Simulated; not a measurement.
# A computed series for Cr3GeN: response to strain

Base system: Cr3GeN (space group P-42_1m, No. 113; a = 5.2357 Å, c = 3.9410 Å; ferrimagnetic). Axes: x, y, z lie along a, b, c of the conventional cell.

Strains are applied to the cell and any free atomic positions relax; under stress the whole cell relaxes.

Method: PBEsol (plane waves to 420 eV, PAW, without spin-orbit coupling).

Notes on the quantities. energy relative to the base: free energy F.

```csv
variant,energy relative to the base,volume per atom,largest site moment,magnetic state
base,0 meV/atom,10.80 Å³,0.36 μB,ferrimagnetic
isotropic strain −1.43 %,+16 meV/atom,10.35 Å³,0.00 μB,non-magnetic
uniaxial strain ε_xx = −2.09 %,+5.6 meV/atom,10.58 Å³,0.09 μB,weakly magnetic (sensitive to the mesh)
"uniaxial stress, 2 GPa tension along z",+0.5 meV/atom,10.83 Å³,0.39 μB,ferrimagnetic
```

Other magnetic orders, which the real material may have, were not ruled out. Without a gap, meshes like the base's 9×9×12 leave anisotropic stresses uncertain by several tenths of a GPa, and small strain energies with them. Stability under load was not tested beyond the relaxation. Starting moments died away, wholly or in part, for isotropic strain −1.43 % and the base; another magnetic solution may exist.

The program is an electronic-structure code.
